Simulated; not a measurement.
Data:

```
CELL_PARAMETERS angstrom
      1.33564     0.77113     4.47820
     -1.33564     0.77113     4.47820
      0.00000    -1.54226     4.47820
ATOMIC_POSITIONS crystal
  O  0.26555 0.26555 0.26555
  Si 0.00000 0.00000 0.00000
  O  0.73445 0.73445 0.73445
```

Hypothetical layered SiO₂ with six-coordinate Si, not a known silica phase. No spin polarisation.

All numbers come from PBEsol-D3(BJ)/PAW, no spin-orbit coupling. k-mesh 14×14×14 (Γ-centred); smearing 0.05 eV (Fermi–Dirac).

Problem. What is the computed band gap?

Solution. 6.29 eV.

Problem. Estimate the gap character (in this cell's own zone, which can be folded).

Solution. Indirect, Γ–S₀ (32 % along) → Γ.

No symmetry-breaking start was tried, so stability is untested.
